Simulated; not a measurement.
Volume per atom of TiCu (P4/nmm, No. 129) at several levels of theory

Task: Put these levels in order of the volume per atom that they give for TiCu (P4/nmm, No. 129), smallest first: HSE06, LDA, PBE.

Result: LDA (13.35 Å³/atom), HSE06 (14.25 Å³/atom), PBE (14.45 Å³/atom)

HSE06: hybrids on metals are sensitive to the k mesh and can open a false gap. K meshes differ between the levels. The program's density-functional and Hartree–Fock values are scalar-relativistic unless marked +SOC, with PAW data made under PBE.
